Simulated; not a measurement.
The parent structure is ZnS in the zinc blende structure (space group F-43m, No. 216; a = 5.357 Å).

The change: cell and atoms relaxed at a pressure of 4.5 GPa.

Levels (PAW): PBEsol (420 eV, no spin-orbit coupling); r2SCAN (500 eV, scalar-relativistic without spin-orbit coupling).

The geometry is relaxed with PBEsol.

* **PBEsol band gap**: 2.31 eV
* **PBEsol electron mass**: 0.18 mₑ (at Γ)
* **PBEsol hole mass**: 0.19, 0.62, 0.62 mₑ (at Γ)

Question: How does going to r2SCAN change the band gap, electron mass and hole mass?

Answer: The band gap increases by 0.72 eV to 3.03 eV; the electron mass becomes 0.20 mₑ (at Γ) (PBEsol: 0.18 mₑ (at Γ)); the hole mass (degenerate bands, along [100]) becomes 0.23, 0.62, 0.62 mₑ (at Γ) (PBEsol: 0.19, 0.62, 0.62 mₑ (at Γ)).

Single points use the geometry relaxed with PBEsol. Their cutoffs differ, which shifts pressures a little. Load acts through the strain it causes; cell and atoms are relaxed under it. Effective masses come from finite differences of ±0.01 Å⁻¹. Stability against distortions was not tested. Tetrahedral semiconductors of this kind turn to denser phases somewhere between about 1 and 50 GPa; those were not computed, so compressed cells here can lie past the real transition.
